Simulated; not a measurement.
# Brucite Mg(OH)2 (model structure)

The numbers are results of r²SCAN+rVV10 (PAW), not measurements.

Cell: relaxed at this level.

| Item | Value |
|---|---|
| interlayer binding energy | 35.2 meV/Å² |
| layer repeat distance | 4.611 Å |
| gap between the layers | 0.615 Å |

The computed numbers hold no vibrational or temperature effects.

Computing time: very roughly 110 core-seconds.

A model structure was made by putting elements into a prototype or built by hand; here it ended with the formula and space group of a phase in our tables.

The program is an electronic-structure code.
